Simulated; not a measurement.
Results of LDA (plane waves, PAW) for Ag3SI (Pm-3m, No. 221, 5 atoms in the cell; start mp-558189).

Settings: plane-wave cutoff 520 eV, 8×8×8 k mesh, Fermi–Dirac smearing 0.01 eV, no spin polarisation, scalar-relativistic PAW data made under PBE.

Cell (relaxed at this level):

```
CELL_PARAMETERS angstrom
      4.80291     0.00000     0.00000
      0.00000     4.80291     0.00000
      0.00000     0.00000     4.80291
ATOMIC_POSITIONS crystal
  Ag 0.50000 0.50000 0.00000
  Ag 0.00000 0.50000 0.50000
  Ag 0.50000 0.00000 0.50000
  S  0.50000 0.50000 0.50000
  I  0.00000 0.00000 0.00000
```

### Question
Predict the band gap and Γ–Γ gap.

### Answer

* **band gap**: 0.74 eV
* **Γ–Γ gap**: 2.60 eV

Spin–orbit coupling is not included.

Computed values are for the static, ideal cubic lattice, where symmetry holds Ag at the face centres. In real Ag3SI the silver ions are displaced from these sites, which can change the gap.

It cost around 30 core-seconds (rough) of CPU time.

A start named mp-… is a Materials Project structure, which need not be a measured phase.

The program is a first-principles code.
